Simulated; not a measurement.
## Response to strain in Mg

Consider Mg in the hcp (Mg type) structure (space group P6_3/mmc, No. 194; a = 3.195 Å, c = 5.197 Å; relaxed with 0.1 eV smearing). Axes: x lies along a and z along c of the hexagonal cell.

Strains are applied to the cell and any free atomic positions relax.

The values are results of plane-wave PAW DFT at the PBE level (unnamed code 420 eV), no spin-orbit coupling, not measurements.

Notes on the quantities. energy relative to the base: free energy F; pressure: mean of the normal stresses, compression positive.

```tsv
change	energy relative to the base	volume per atom	pressure
base	0 meV/atom	22.97 Å³	0.0 GPa
uniaxial strain ε_xx = −3.00 %	+4.6 meV/atom	22.28 Å³	1.2 GPa
uniaxial strain ε_xx = −2.50 %	+3.1 meV/atom	22.40 Å³	1.0 GPa
uniaxial strain ε_xx = −2.00 %	?	22.51 Å³	0.8 GPa
uniaxial strain ε_xx = −1.50 %	?	22.63 Å³	0.6 GPa
uniaxial strain ε_xx = +0.50 %	+0.1 meV/atom	23.09 Å³	-0.2 GPa
uniaxial strain ε_xx = +1.00 %	?	23.20 Å³	-0.4 GPa
uniaxial strain ε_xx = +1.50 %	+1.0 meV/atom	23.32 Å³	?
uniaxial strain ε_xx = +2.00 %	+1.7 meV/atom	23.43 Å³	-0.7 GPa
uniaxial strain ε_xx = +2.50 %	+2.7 meV/atom	23.55 Å³	-0.8 GPa
```

Task: Fill in the withheld entries from the trend.

Result: 
- uniaxial strain ε_xx = −2.00 %, energy relative to the base: +2.0 meV/atom
- uniaxial strain ε_xx = −1.50 %, energy relative to the base: +1.1 meV/atom
- uniaxial strain ε_xx = +1.00 %, energy relative to the base: +0.5 meV/atom
- uniaxial strain ε_xx = +1.50 %, pressure: -0.5 GPa

Stability against distortions was not tested.
